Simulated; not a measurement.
DFT, r2SCAN, plane waves, the program's default PAW files: Cs2Pb(ICl)2, supercell, atoms displaced (from the phase in space group 139, mp-2647097) (Cl2I2Cs2Pb), 7 atoms. Basis and mesh were picked for this test and aren't claimed converged.

- cell = 10.56, 10.56, 10.56 Å; 148.3, 148.3, 45.4°
- distance to the nearest atom = 2.86 to 3.83 Å
- task = single point
- k mesh = 4×4×4
- hamiltonian.xc = r2scan
- kind of files = paw
- scf.occupations.method = gaussian
- scf.occupations.width = 0.05 eV
- scf.initial_density.chi_scale = 0.1
- output.forces = true
- binding of workers (--pin) = off
- k-point pools (--kpoint-pools) = 1
- memory maximum (--max-ram) = 8GiB
- accuracy = medium (default)
- basis.precision = auto (default)
- basis.xc_grid = 4 (default)
- scf.eigensolver.kind = auto (default)
- scf.convergence.dr2_threshold = 3.24118e-07 (default)
- scf.lower_state_search = light (default)
- k-points after symmetry = 36
- bands at the start = 47
- electrons = 80
- plane waves at Γ = 8259
- cutoff (eV) = 500
- FFT grid = 45×45×80
- symmetry operations = 1

Settings of this run: scf.mixing.algorithm = anderson, scf.mixing.preconditioner = auto, scf.mixing.ndim = 1, scf.algorithm = auto; 4 threads.

```
iteration  dr2 (eV)    Hψ
---------  --------  ----
1            8.46e0  9269
2            2.00e0  3240
3           6.75e-1  2436
4           2.48e-1  2187
5           9.79e-2  2823
6           4.04e-2  1989
7           1.71e-2  1622
8           7.35e-3  2014
9           3.21e-3  1610
10          1.42e-3  1609
11          6.33e-4  1609
12          2.85e-4  1609
13          1.29e-4  1652
14          5.88e-5  1640
15          2.70e-5  1617
16          1.25e-5  1617
17          5.84e-6  1609
18          2.75e-6  1610
19          1.30e-6  1609
20          6.20e-7  1606
21          2.95e-7  5211
```

It converged after 21 SCF iterations (all cycles of the run, searches included).

### Question
Which change of one setting makes this cycle converge in far fewer steps?

### Answer
Several could match; the one computed here: scf.mixing.ndim = not set (10 SCF iterations (all cycles of the run, searches included)) or scf.mixing.ndim = 4 (10 SCF iterations (all cycles of the run, searches included)) or scf.mixing.ndim = 16 (10 SCF iterations (all cycles of the run, searches included)), all else kept. The first change moves the result by: energy under 0.001 meV/atom, forces (largest component) 0.046 meV/Å. Counts are of single runs.

Keys are those of the program.
